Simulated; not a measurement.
# Several settings converged on Cd (P6_3/mmc, 2 atoms in the cell)

```xyz
2
Lattice="1.4855 -2.5730 0.0000 1.4855 2.5730 0.0000 0.0000 0.0000 5.6031" Properties=species:S:1:pos:R:3 pbc="T T T"
Cd     1.4855     0.8577     1.4008
Cd     1.4855    -0.8577     4.2024
```

Base method: PBE (plane waves, PAW).

Base settings: basis.ecutwfc = 30.9 Ry; kpoints.mp_grid.grid = 13 13 6; hamiltonian.xc = pbe; hamiltonian.pseudopotentials = {kind: paw} (the program's default PAW files); scf.occupations.method = gaussian; scf.occupations.width = 0.0073 Ry.

**Zone-centre phonons against the cutoff**

In this ladder: phonons.method = dfpt.

The mesh stays at the base's, so the ladder's end is converged at best in this setting alone.

Frequencies are those of the unrelaxed cell, without the LO-TO term of polar crystals.

Only quantities that move along the ladder and can be compared are tabulated.

| basis.ecutwfc | highest zone-centre frequency (cm⁻¹) |
|---|---|
| 15.4 Ry | 175.1 |
| 18.4 Ry | 110.7 |
| 21.7 Ry | 97.1 |
| 26.1 Ry | 100.4 |
| 30.9 Ry | 100.3 |
| 37.1 Ry | 100.3 |
| 46.3 Ry | 100.3 |

Coarsest basis.ecutwfc that holds the highest zone-centre frequency within 2 cm⁻¹ of the last step, with all finer ones: 26.1 Ry; the step before is off by 3.2 cm⁻¹.

**The force threshold of a relaxation**

On Cd (P-3m1, 2 atoms in the cell): one atom moved by 0.15 angstrom.

In this ladder: relax = atoms.

The mesh stays at the base's, so the ladder's end is converged at best in this setting alone.

Only quantities that move along the ladder and can be compared are tabulated.

```csv
relax.f_tol,free energy less the last step's (meV/atom),largest force left (eV/Å),relaxation steps
0.2 eV/Å,1.13,0.0964,2
0.1 eV/Å,1.13,0.0964,2
0.05 eV/Å,0.00,0.0025,3
0.03 eV/Å,0.00,0.0024,3
0.02 eV/Å,0.00,0.0023,4
0.01 eV/Å,0.00,0.0022,4
0.005 eV/Å,0.00,0.0023,4
0.002 eV/Å,0.00,0.0000,5
0.001 eV/Å,0.00,0.0000,5
```

Coarsest relax.f_tol that holds the largest force left within 0.005 eV/Å of the last step, with all finer ones: 0.05 eV/Å; the step before is off by 0.096 eV/Å.

Coarsest relax.f_tol that holds the free energy within 1 meV/atom of the last step, with all finer ones: 0.05 eV/Å; the step before is off by 1.1 meV/atom.

Two neighbours can agree and both be off: 0.2 eV/Å and 0.1 eV/Å differ by 0.00 meV/atom in the free energy, yet lie about 1.1 meV/atom from the last step.

**The q mesh of the phonons**

In this ladder: kpoints.mp_grid.grid = 12 12 6; phonons.method = dfpt.

Only quantities that move along the ladder and can be compared are tabulated.

Thermal sums run over frequencies interpolated from this q mesh.

| phonons.qmesh | zero-point energy (meV/atom) | vibrational free energy at 300 K (meV/atom) |
|---|---|---|
| 1 1 1 | 7.75 | -137.43 |
| 2 2 2 | 15.72 | -79.08 |
| 3 3 3 | 15.39 | -80.93 |

Coarsest phonons.qmesh that holds the vibrational free energy at 300 K within 2 meV/atom: not settled: the last two steps still differ by 1.8 meV/atom, over half the tolerance, so the ladder does not show it.

Coarsest phonons.qmesh that holds the zero-point energy within 1 meV/atom of the last step, with all finer ones: 2 2 2; the step before is off by 7.6 meV/atom.

On the base run: the starting cell has typed, rounded lattice constants, without a prior relaxation at this level. Its lattice was rescaled by up to half a per cent. In the base run, with a pressure of about 3 GPa the cell is away from its equilibrium volume at this level.

Keys are those of the program.
